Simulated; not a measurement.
A working input for Al2O3 (R-3c, 10 atoms in the cell) (DFT, PBE, plane waves, PAW files):

Input:
```yaml
crystal:
  lattice:
    - [2.42125500, 1.39791200, 4.40618500]
    - [-2.42125500, 1.39791200, 4.40618500]
    - [0.00000000, -2.79582400, 4.40618500]
  atoms:
    - { symbol: Al, position: [0.14790000, 0.14790000, 0.14790000] }
    - { symbol: Al, position: [0.85210000, 0.85210000, 0.85210000] }
    - { symbol: Al, position: [0.35210000, 0.35210000, 0.35210000] }
    - { symbol: Al, position: [0.64790000, 0.64790000, 0.64790000] }
    - { symbol: O, position: [0.94386000, 0.55614000, 0.25000000] }
    - { symbol: O, position: [0.05614000, 0.44386000, 0.75000000] }
    - { symbol: O, position: [0.25000000, 0.94386000, 0.55614000] }
    - { symbol: O, position: [0.75000000, 0.05614000, 0.44386000] }
    - { symbol: O, position: [0.55614000, 0.25000000, 0.94386000] }
    - { symbol: O, position: [0.44386000, 0.75000000, 0.05614000] }
kpoints:
  mp_grid: { grid: [6, 6, 6] }
hamiltonian:
  xc: pbe
  pseudopotentials: { paw: { folder: ./paw }, kind: paw }
scf:
  occupations: { method: fixed }
output:
  forces: true
  eigenvalues: true
  stress: true
```

The run converged in 7 iterations: free energy E − TS (on the zero of these files) -5569.6281 eV; top of the valence band (on the code's own zero) 7.05 eV; gap on the k-point mesh 5.60 eV; pressure -4.79 GPa; largest force (vector length) 0.018 eV/Å. Each of these slips is then made, one at a time:

(1)
```diff
-    - [0.00000000, -2.79582400, 4.40618500]
+    - [0.00000000, 2.79582400, 8.81237000]
```

(2)
```diff
-  occupations: { method: fixed }
+  occupations: { method: gaussian, width: 1.36 }
```

Task: Predict the outcome of each change.

Result: 
(1) Linearly dependent lattice vectors. The program stopped before any SCF iteration, with the message: Error: invalid value for `crystal.lattice`: the lattice is degenerate (Ω = 0 Å³): its volume is under 1e-10 Å³.

(2) A very large smearing width, which would be far too large for a metal but does little here, since the wide gap keeps the occupations almost whole. The run converged in 7 iterations, and against the sound input the free energy stays essentially unchanged (within 1 meV/atom), the pressure hardly changes (-4.79 to -4.78 GPa), the largest force stays at 0.018 eV/Å and the gap on the mesh stays at 5.597 eV.

The starting cell comes from a database of computed structures (which also holds hypothetical and non-ambient phases and stackings), without a prior relaxation at this level. Its lattice was rescaled by a random factor within 2.5 % of one. In the base run, with a pressure of about -5 GPa the cell is away from its equilibrium volume at this level. The program's pressure includes its estimate of the finite-basis (Pulay) stress.

Left out of this page: 4 runs of the series outside the window shown, repeating another row's setting, or not comparable.
